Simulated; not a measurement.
AlN (model structure, started from the cinnabar type, Fm-3m, No. 225, 6 atoms in the cell; like a known high-pressure phase) was calculated with PBEsol (plane waves, PAW).

Run with plane-wave cutoff 500 eV, 18×18×6 k mesh (along the axes of the cell as run), Fermi–Dirac smearing 0.05 eV, scalar-relativistic PAW data made under PBE.

Cell (relaxed at this level):

```yaml
crystal:
  lattice:
    - [2.86044, 0.00000, 0.00000]
    - [-1.43022, 2.47721, 0.00000]
    - [0.00000, 0.00000, 7.00664]
  atoms:
    - { symbol: Al, position: [0.66666, 0.00000, 0.66667] }
    - { symbol: Al, position: [0.00000, 0.66666, 0.33333] }
    - { symbol: Al, position: [0.33334, 0.33334, 0.00000] }
    - { symbol: N, position: [0.66667, 0.00000, 0.16667] }
    - { symbol: N, position: [0.00000, 0.66667, 0.83333] }
    - { symbol: N, position: [0.33333, 0.33333, 0.50000] }
```

Task: Predict the band gap.

Result: 
band gap: 4.55 eV (on the SCF k mesh)

Cost on a shared machine: roughly 4 core-minutes.

A model structure was made by putting elements into a prototype or built by hand; it is no filed structure, need not be a known phase, and can be a saddle point held by its symmetry.
